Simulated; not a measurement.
Smallest direct gap on the k points sampled of PbI₂ (R-3m, No. 166, 6 atoms in the cell; start mp-540789) at several levels of theory

No measured value is used here.

```json
[
 {"level (code)": "dielectric-dependent PBEsol hybrid", "value (eV)": "3.05"},
 {"level (code)": "HSE06", "value (eV)": "2.98"},
 {"level (code)": "PBE0", "value (eV)": "3.61"},
 {"level (code)": "r²SCAN0", "value (eV)": "…"}
]
```

Question: Fill in the missing entries.

Answer: 
- r²SCAN0, value (eV): 3.86

Computed values are for a static lattice. Spin–orbit coupling is included only where a level's name says +SOC; with heavier elements it mostly lowers gaps and can invert bands.  Values are at the PBEsol cell. Cutoffs differ between the levels. The program's density-functional and Hartree–Fock values are scalar-relativistic unless marked +SOC, with PAW data made under PBE.

A start named mp-… is a Materials Project structure, which need not be a measured phase.
